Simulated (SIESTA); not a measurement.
Troubleshooting SIESTA: a failed run on ZnS (P6_3mc, 16 atoms in the cell). The aim is a self-consistent single point with DFT, LDA PW92, numerical atomic orbitals TZP, PseudoDojo LDA standard norm-conserving potentials (rewritten from UPF to PSML).

Cell that was meant: a = 3.8450 Å, b = 3.8449 Å, c = 25.1299 Å, α = 90.00°, β = 90.00°, γ = 120.00°.

Part of the input:

```
OccupationFunction           FD
ElectronicTemperature        10 K

MaxSCFIterations             3
SCF.MustConverge             false
SCF.Mixer.Method             Pulay
SCF.Mixer.Weight             0.1
SCF.Mixer.History            8
```

Output, abridged:

```
        iscf     Eharris(eV)        E_KS(eV)     FreeEng(eV)     dDmax    Ef(eV) dHmax(eV)
   scf:    1   -47548.805611   -47772.467934   -47772.467934  1.196288 -1.610067 30.314104
   scf:    2   -47907.066109   -47845.964993   -47845.964993  0.346962 -2.128195 18.989833
   scf:    3   -47908.458617   -47884.017808   -47884.017808  0.519059 -2.194652  5.426045
SCF_NOT_CONV: SCF did not converge  in maximum number of steps.
SCF_NOT_CONV: SCF did not converge  in maximum number of steps.
Geom step, scf iteration, dDmax, dHmax:    0     3      0.519059     0.398807
Geom step, scf iteration, dDmax, dHmax:    0     3      0.519059     0.398807

Using DM_out to compute the final energy and forces

   [... lines left out ...]
siesta: FreeEng =    -47884.017808
siesta: Cell volume =        321.738531 Ang**3
siesta:         -63.90356579        -62.99150862  kBar
   [... lines left out ...]
             -0.227   0.433   0.505   0.433   0.029   0.027   0.032   0.027

              0.029

mulliken: Qtot =      208.000

Mulliken Atomic Populations:
Atom #   charge [q] valence [e]  Species
     1     0.456203   19.543797  Zn
     2     0.456203   19.543797  Zn
     3     0.470804   19.529196  Zn
     4     0.470804   19.529196  Zn
     5     0.464907   19.535093  Zn
     6     0.464907   19.535093  Zn
     7     0.482225   19.517775  Zn
     8     0.482225   19.517775  Zn
     9    -0.464537    6.464537  S
    10    -0.464537    6.464537  S
    11    -0.462179    6.462179  S
    12    -0.462179    6.462179  S
    13    -0.469054    6.469054  S
    14    -0.469054    6.469054  S
    15    -0.478370    6.478370  S
    16    -0.478370    6.478370  S
 Total    -0.000000
```

**Question.** What caused this, and what should be changed?

**Answer.** The fault is an iteration limit that is too low, with the stop on failure switched off. The program then goes on with a density that is not self-consistent. To fix it, raise the limit and let the run stop on failure. The run ended unconverged after 3 iterations.

An input that runs soundly differs in these lines (not the only fix; some lines may just follow from the change or write a value another way):
```diff
-MaxSCFIterations             3
-SCF.MustConverge             false
+MaxSCFIterations             150
```

With that input, the run converged in 14 iterations: free energy E − TS -47886.7206 eV; top of the valence band (on the code's own zero) -4.22 eV; gap on the k-point mesh 2.06 eV; pressure -4.46 GPa; largest force (vector length) 0.032 eV/Å (DFT, LDA PW92, numerical atomic orbitals TZP, PseudoDojo LDA standard norm-conserving potentials (rewritten from UPF to PSML)).

On the sound input: the starting cell comes from a database of computed structures (which also holds hypothetical and non-ambient phases and stackings), without a prior relaxation at this level. Its lattice was rescaled by a random factor within 2.5 % of one. Values carry the incompleteness of an atom-centred basis. With a pressure of about -4 GPa the cell is away from its equilibrium volume at this level.
